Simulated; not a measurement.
Consider interstitial Te in zinc-blende ZnTe, charge state -2. All values below come from PBE, PAW (plane waves to 420 eV).

Cell of 64 host sites held at the relaxed PBE lattice; one k-point at (0.250, 0.250, 0.250); Fermi-Dirac width 0.01 eV, spin-restricted; finite-size errors left in. No zero-point or tunnelling terms. Spin-orbit coupling is left out. The charge state is imposed; whether it is stable for some Fermi level was not computed. Sites that were not tried may lie lower.

Barriers: single points on a 2×2×2 k-point mesh shifted by half a step at the bands' geometries (they differ from the bands' own by up to 0.09 eV, and are uncertain by about as much).

Relaxed starting cell (atoms counted from 1):

```
CELL_PARAMETERS angstrom
     12.36000     0.00000     0.00000
      0.00000    12.36000     0.00000
      0.00000     0.00000    12.36000
ATOMIC_POSITIONS crystal
  Zn 0.00286 0.00299 0.00306
  Zn 0.98053 0.98620 0.53145
  Zn 0.98613 0.53127 0.98067
  Zn 0.00052 0.50065 0.50011
  Zn 0.53120 0.98069 0.98630
  Zn 0.49991 0.00065 0.50071
  Zn 0.50052 0.49997 0.00070
  Zn 0.49072 0.49081 0.49091
  Te 0.11218 0.09771 0.42270
  Te 0.12397 0.12920 0.87436
  Te 0.12590 0.62790 0.37702
  Te 0.13013 0.63348 0.86565
  Te 0.62754 0.12497 0.37836
  Te 0.63492 0.12703 0.87064
  Te 0.62375 0.61839 0.37485
  Te 0.62412 0.62470 0.87306
  Zn 0.00540 0.22118 0.27640
  Zn 0.99898 0.25190 0.75091
  Zn 0.00291 0.75339 0.25167
  Zn 0.99681 0.74960 0.74990
  Zn 0.50184 0.24102 0.24432
  Zn 0.49772 0.24876 0.75557
  Zn 0.49991 0.74886 0.25356
  Zn 0.49752 0.74598 0.74548
  Te 0.09741 0.42260 0.11269
  Te 0.12482 0.37827 0.62778
  Te 0.12908 0.87434 0.12425
  Te 0.12692 0.87062 0.63512
  Te 0.62777 0.37692 0.12614
  Te 0.61820 0.37478 0.62406
  Te 0.63333 0.86559 0.13032
  Te 0.62453 0.87293 0.62436
  Zn 0.27639 0.00557 0.22093
  Zn 0.25151 0.00311 0.75349
  Zn 0.24423 0.50206 0.24117
  Zn 0.25338 0.50003 0.74885
  Zn 0.75068 0.99913 0.25197
  Zn 0.74964 0.99700 0.74965
  Zn 0.75527 0.49793 0.24878
  Zn 0.74520 0.49767 0.74610
  Te 0.42241 0.11251 0.09753
  Te 0.37681 0.12606 0.62798
  Te 0.37818 0.62771 0.12504
  Te 0.37464 0.62394 0.61845
  Te 0.87413 0.12413 0.12927
  Te 0.86541 0.13025 0.63353
  Te 0.87050 0.63501 0.12708
  Te 0.87279 0.62427 0.62480
  Zn 0.22078 0.27632 0.00574
  Zn 0.24090 0.24424 0.50207
  Zn 0.25175 0.75085 0.99925
  Zn 0.24864 0.75541 0.49791
  Zn 0.75324 0.25158 0.00312
  Zn 0.74859 0.25351 0.50012
  Zn 0.74946 0.74976 0.99712
  Zn 0.74581 0.74533 0.49779
  Te 0.36700 0.36713 0.36730
  Te 0.37156 0.37526 0.88021
  Te 0.37513 0.88015 0.37180
  Te 0.38042 0.87361 0.87295
  Te 0.87982 0.37184 0.37544
  Te 0.87270 0.38057 0.87367
  Te 0.87343 0.87283 0.38070
  Te 0.87594 0.87610 0.87618
  Te 0.19619 0.19627 0.19647
```
Cell charge -2.

End state 1 differs by these moves (Å; atoms that move under 0.15 Å are left out):

```json
[
 {"atom": "1", "element": "Zn", "Δx": "0.30", "Δy": "0.18", "Δz": "0.14"},
 {"atom": "2", "element": "Zn", "Δx": "0.19", "Δy": "0.13", "Δz": "-0.38"},
 {"atom": "3", "element": "Zn", "Δx": "0.14", "Δy": "-0.39", "Δz": "0.20"},
 {"atom": "5", "element": "Zn", "Δx": "-0.23", "Δy": "0.21", "Δz": "0.10"},
 {"atom": "8", "element": "Zn", "Δx": "0.06", "Δy": "0.12", "Δz": "0.10"},
 {"atom": "9", "element": "Te", "Δx": "0.08", "Δy": "0.29", "Δz": "-0.57"},
 {"atom": "10", "element": "Te", "Δx": "-0.22", "Δy": "0.12", "Δz": "-0.47"},
 {"atom": "12", "element": "Te", "Δx": "-0.07", "Δy": "-0.13", "Δz": "0.07"},
 {"atom": "17", "element": "Zn", "Δx": "-0.11", "Δy": "0.34", "Δz": "-0.35"},
 {"atom": "18", "element": "Zn", "Δx": "-0.14", "Δy": "0.17", "Δz": "-0.33"},
 {"atom": "19", "element": "Zn", "Δx": "-0.23", "Δy": "-0.32", "Δz": "0.13"},
 {"atom": "21", "element": "Zn", "Δx": "0.14", "Δy": "0.24", "Δz": "0.10"},
 {"atom": "24", "element": "Zn", "Δx": "-0.06", "Δy": "0.14", "Δz": "0.10"},
 {"atom": "25", "element": "Te", "Δx": "0.27", "Δy": "-0.55", "Δz": "0.12"},
 {"atom": "26", "element": "Te", "Δx": "0.02", "Δy": "0.03", "Δz": "-0.16"},
 {"atom": "27", "element": "Te", "Δx": "-0.32", "Δy": "-0.46", "Δz": "0.11"},
 {"atom": "28", "element": "Te", "Δx": "-0.03", "Δy": "0.02", "Δz": "-0.15"},
 {"atom": "33", "element": "Zn", "Δx": "-0.63", "Δy": "-0.38", "Δz": "0.42"},
 {"atom": "41", "element": "Te", "Δx": "0.43", "Δy": "-0.39", "Δz": "0.95"},
 {"atom": "46", "element": "Te", "Δx": "0.06", "Δy": "-0.11", "Δz": "-0.15"},
 {"atom": "47", "element": "Te", "Δx": "-0.02", "Δy": "-0.27", "Δz": "-0.03"},
 {"atom": "49", "element": "Zn", "Δx": "0.06", "Δy": "-0.23", "Δz": "-0.36"},
 {"atom": "60", "element": "Te", "Δx": "-0.15", "Δy": "0.09", "Δz": "0.07"},
 {"atom": "64", "element": "Te", "Δx": "0.12", "Δy": "0.07", "Δz": "0.08"},
 {"atom": "65", "element": "Te", "Δx": "0.38", "Δy": "-1.54", "Δz": "-1.58"}
]
```

Task: Estimate the forward and backward barriers to end state 1 that PBE, PAW returns for this input.

Result: forward 0.071 eV, backward 0.071 eV; at the saddle point atom 65 has neighbours Te at 3.33; Zn at 2.57, Zn at 2.62, Zn at 2.69, Zn at 2.78 Å. The saddle point's order was not checked.
